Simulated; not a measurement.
Unnamed-code run on ZnF2 (P4_2/mnm, 6 atoms in the cell): self-consistent single point.

Method: HSE06, default PAW files made with PBE (plane waves; the unnamed code).

```
CELL_PARAMETERS angstrom
      4.58584     0.00000     0.00000
      0.00000     4.58584     0.00000
      0.00000     0.00000     3.05488
ATOMIC_POSITIONS crystal
  Zn 0.50000 0.50000 0.50000
  Zn 0.00000 0.00000 0.00000
  F  0.69686 0.69686 0.00000
  F  0.30314 0.30314 0.00000
  F  0.80314 0.19686 0.50000
  F  0.19686 0.80314 0.50000
```

Reference input (self-consistent single point, DFT, HSE06, plane waves, default PAW files made with PBE): basis.ecutwfc = 420 eV; kpoints.mp_grid.grid = 4 4 6; hamiltonian.xc = hse06; hamiltonian.pseudopotentials = {kind: paw} (the program's default PAW files); scf.occupations.method = fermi_dirac; scf.occupations.width = 0.01 eV. This run's input differs from it in these lines:

Unnamed-code input:
```diff
@@ -13,3 +13,3 @@
 basis:
-  ecutwfc: 420.0
+  ecutwfc: 295.0
 kpoints:
```

Output, abridged:

```
   [... inner SCF lines left out ...]
SCF 1 stopped early in 5 iterations: F = -9870.592045 eV  dr2 = 5.18e-5
Functional: x = pbe(κ = 0.804, μ = 0.2195149727645171) + 0.25 (exact − pbe) at short range (hse, ω = 0.20786987370883472 Å⁻¹), c = pbe(β = 0.06672455060314922); HSE06 as pw.x's `hse` composes it (authors' and Libxc's form: `xc: wpbeh`)
Exchange kernel: α = 0.2500, screened, ω = 0.2079 Å⁻¹, Wigner–Seitz truncation, v(0) = 1043.0895 eV·Å³, q-mesh 4×4×6, nearest image of the exchange supercell L = 18.33 Å, pair-density grid 24×24×18, without the augmentation charges, whose exchange [...]
SCF 2 stopped early in 6 iterations: F = -9870.860583 eV  dr2 = 1.01e-5
hybrid outer 1: dexx = +2.627e-2 eV, tail = 1.42e-4 eV
Exchange kernel: α = 0.2500, screened, ω = 0.2079 Å⁻¹, Wigner–Seitz truncation, v(0) = 1043.0895 eV·Å³, q-mesh 4×4×6, nearest image of the exchange supercell L = 18.33 Å, pair-density grid 24×24×18, without the augmentation charges, whose exchange [...]
SCF 3 converged in 4 iterations: F = -9870.859876 eV  dr2 = 2.18e-9
hybrid outer 2: dexx = +2.013e-6 eV, tail = 5.80e-8 eV, Δε = 5.69e-3 eV (about 1.40e-4 eV left of the loop's levels), ΔF = 1.37e-3 eV/Å (tail 4.55e-4)
hybrid SCF converged: 2 outer / 10 inner (+5 warm-up), last move |dexx| = 2.01e-6 eV, tail = 5.80e-8 eV
Stability not checked (fock_operator)
Free energy (F): -9870.859876 eV
Frozen-core exchange: fock
Internal energy: -9870.859876 eV  (E = F + TS)
E sigma→0 (E₀):  -9870.859876 eV
Fermi energy:    6.140529 eV
--- Forces (eV/Å), atoms counted from 1 ---
  atom   1  Zn     0.00000000     0.00000000     0.00000000
  atom   2  Zn     0.00000000    -0.00000000     0.00000000
  atom   3  F      0.04855354     0.04855354     0.00000000
  atom   4  F     -0.04855354    -0.04855354     0.00000000
  atom   5  F     -0.04855354     0.04855354     0.00000000
  atom   6  F      0.04855354    -0.04855354     0.00000000
--- Stress (GPa, compression-positive) ---
       10.772495       0.000000       0.000000
        0.000000      10.772495       0.000000
        0.000000       0.000000      12.817056
  P = ⅓ Tr σ = 11.4540 GPa (114.540 kbar)
  The stress holds the Pulay correction. Without it, at fixed plane waves, as pw.x and ABINIT print it: P = -35.3329 GPa
```

The run converged, with 15 iterations in all over 3 SCF loops. Against the reference run the free energy rises by 465 meV/atom, the pressure goes from 13.10 to 11.45 GPa, the largest force goes from 0.104 to 0.069 eV/Å and the gap on the mesh goes from 6.355 to 6.445 eV.

The starting cell comes from a database of computed structures (which also holds hypothetical and non-ambient phases and stackings), without a prior relaxation at this level. Its lattice was rescaled by a random factor within 2.5 % of one. The unnamed code's pressure includes its estimate of the finite-basis (Pulay) stress. Without the estimate this run gives -35.33 GPa. The cutoff lies below the one recommended for these files.

Cost on one core of a shared machine: roughly 50 s.
